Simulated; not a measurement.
The parent structure is Pb in the fcc (Cu type) structure (space group Fm-3m, No. 225; a = 5.040 Å; relaxed with 0.1 eV smearing). Axes: x, y, z lie along the cube axes.

Level of theory: PBE (plane waves to 420 eV, PAW, no spin-orbit coupling).

For the base:

Shortest interatomic distance: 3.564 Å

It is then changed as follows: uniaxial strain ε_zz = +3.00 %, all other strain components held at zero; the atoms relax in the strained cell.

Question: Predict the new stress.

Answer: The stress (xx, yy, zz, yz, xz, xy; compression positive) amounts to (-1.0, -1.0, -1.3, 0.0, 0.0, 0.0) GPa.

Question: How does this affect the energy relative to the base?

Answer: The energy goes up by 4.0 meV/atom.

Question: Estimate the effect on the shortest interatomic distance.

Answer: The shortest interatomic distance is still 3.564 Å.

No phonon test of stability was made.

The program is a code for electronic structure.
